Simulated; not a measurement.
# Si on the 1x1 (111) surface of fcc Ag, one in a 2x2 cell, started at the site 'top Ag'

Level of theory: PBE (plane waves to 420 eV, PAW).

Set-up: 17 atoms, 7.1 Å thick at the start under the adsorbate (thin: gaps and levels are the slab's own); mesh 6x6x1; 0.1 eV smearing; dipole correction on; 8 atoms held, the rest relaxed; symmetry of the start imposed; spin-polarised, no spin-orbit, no U, no dispersion correction. The starting moment vanished. At the end it is bonded to Ag. In PBE this state lies 0.79 eV over the lowest of the starts that converged ('bridge Ag-Ag (span 2.9 Å)').

```json
{
  "adsorption_energy_against_an_atom_in_bulk_silicon": "2.17 eV",
  "work_function_of_the_top_face": "4.65 eV",
  "change_of_the_work_function": "0.21 eV",
  "change_of_the_step_from_the_bottom_to_the_top_vacuum_level_against_the_clean_slab": "0.14 eV",
  "energy_released_by_relaxation": "0.52 eV",
  "height of the binding atom over the mean of the host atoms within 0.3 Å of the top one": "1.827 Å",
  "magnetic_moment_of_the_cell": "0.00 μB",
  "nearest_host_atoms_of_the_binding_atom": "Ag at 2.31 Å, Ag at 3.46 Å, Ag at 3.46 Å",
  "largest_move_of_a_host_atom": "0.24 Å",
  "cost": "about 25 core-minutes (a rough figure)"
}
```

A negative adsorption energy means that the adsorbate is more stable on the surface than in its reference.
